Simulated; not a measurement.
# Point defect Te interstitial in hexagonal Ge2Sb2Te5 (Kooi stacking)

The numbers are results of PBE-D3(BJ), PAW (plane waves to 420 eV), not measurements. Cell and caveats: 81-site cell; 2×2×2 Γ-centred k-points; start: void with 2Sb6Te nearest; no spin–orbit coupling; the functional gives the host a gap of only about 0.1 eV (12×12×2 k-points in the 9-atom cell); energies good to tenths of an eV; relaxed from one start, so a lower configuration may exist.

Six nearest neighbours after relaxation (the shell of eight goes on past them), in Å: of the added Te atom: Te 3.04, Te 3.05, Te 3.05, Te 3.06, Te 3.07, Te 3.07.

The name describes the start; the neighbours show where the atoms ended.

```csv
charge,moment (μB),largest move off a lattice site (Å)
0,not spin-polarised,0.30
```
